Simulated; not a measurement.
Cell of (ZnSe)1/(CdSe)9 wurtzite (0001) superlattice on CdSe (ZnSe held in this type, which need not be the stable form), relaxed at this level with a, b, angles of the cell held:

```xyz
20
Lattice="4.3828 0.0000 0.0000 -2.1914 3.7956 0.0000 0.0000 0.0000 35.3755" Properties=species:S:1:pos:R:3 pbc="T T T"
Zn     0.0000     2.5304    -0.1072
Se     0.0000     2.5304     2.3827
Cd     2.1914     1.2652     3.2666
Se     2.1914     1.2652     5.9531
Cd     0.0000     2.5304     6.8477
Se     0.0000     2.5304     9.5334
Cd     2.1914     1.2652    10.4261
Se     2.1914     1.2652    13.1112
Cd     0.0000     2.5304    14.0033
Se     0.0000     2.5304    16.6882
Cd     2.1914     1.2652    17.5802
Se     2.1914     1.2652    20.2649
Cd     0.0000     2.5304    21.1569
Se     0.0000     2.5304    23.8416
Cd     2.1914     1.2652    24.7338
Se     2.1914     1.2652    27.4187
Cd     0.0000     2.5304    28.3118
Se     0.0000     2.5304    30.9974
Cd     2.1914     1.2652    31.8963
Se     2.1914     1.2652    34.5895
```

Level of theory: PBE (plane waves to 420 eV, PAW). No spin–orbit coupling. Its k-point mesh 6×6×1, Fermi–Dirac width 0.01 eV.

### Question
Give the plane-averaged electrostatic potential energy of an electron along the normal (the smooth PAW potential), about its mean over the cell.

### Answer
```
z (Å) | V (eV)
    0.000 | ### -4.12
    0.442 | ################## 0.46
    0.737 | ########################## 3.14
    1.179 | ############################## 4.35
    1.621 | ####################### 2.23
    1.916 | ################# 0.34
    2.358 | ########## -1.84
    2.801 | ## -4.46
    3.095 | ## -4.50
    3.538 | ########## -1.84
    3.980 | #################### 1.20
    4.422 | ############################# 3.97
    4.717 | ############################## 4.38
    5.159 | ######################## 2.49
    5.601 | ################ -0.12
    5.896 | ########### -1.55
    6.338 | ### -4.26
    6.780 | #### -3.88
    7.075 | ########## -2.05
    7.517 | ################### 0.89
    7.959 | ############################ 3.83
    8.254 | ############################## 4.40
    8.696 | ######################### 2.84
    9.139 | ################ 0.07
    9.433 | ############ -1.29
    9.876 | ### -4.07
   10.318 | ### -4.12
   10.760 | ############ -1.40
   11.055 | ################## 0.59
   11.497 | ############################ 3.68
   11.939 | ############################## 4.36
   12.234 | ########################## 3.16
   12.676 | ################# 0.25
   13.118 | ########## -1.96
   13.413 | #### -3.86
   13.855 | ### -4.31
   14.298 | ########### -1.63
   14.592 | ################# 0.31
   15.035 | ########################### 3.50
   15.477 | ############################## 4.41
   15.772 | ########################### 3.44
   16.214 | ################## 0.44
   16.656 | ########### -1.69
   16.951 | ##### -3.63
   17.393 | ## -4.45
   17.835 | ########## -1.85
   18.277 | #################### 1.14
   18.572 | ########################## 3.29
   19.014 | ############################## 4.44
   19.457 | ######################## 2.66
   19.751 | ################## 0.64
   20.194 | ############ -1.43
   20.636 | ### -4.16
   20.931 | ## -4.56
   21.373 | ########## -2.07
   21.815 | ################### 0.85
   22.110 | ########################## 3.07
   22.552 | ############################## 4.45
   22.994 | ######################### 2.98
   23.289 | ################### 0.86
   23.731 | ############ -1.18
   24.173 | #### -3.97
   24.468 | ## -4.62
   24.910 | ######### -2.29
   25.352 | ################## 0.57
   25.795 | ############################ 3.69
   26.089 | ############################## 4.44
   26.532 | ########################## 3.29
   26.974 | ################# 0.35
   27.269 | ############# -0.94
   27.711 | #### -3.75
   28.153 | ### -4.29
   28.448 | ######## -2.51
   28.890 | ################# 0.29
   29.332 | ########################### 3.50
   29.627 | ############################## 4.41
   30.069 | ########################### 3.58
   30.511 | ################## 0.57
   30.806 | ############## -0.69
   31.248 | ##### -3.46
   31.691 | ## -4.42
   32.133 | ########## -1.90
   32.428 | ################ -0.04
   32.870 | ########################## 3.19
   33.312 | ############################## 4.41
   33.607 | ############################ 3.74
   34.049 | ################## 0.51
   34.491 | ########## -2.01
   34.786 | ### -4.25
   35.228 |  -5.18
```
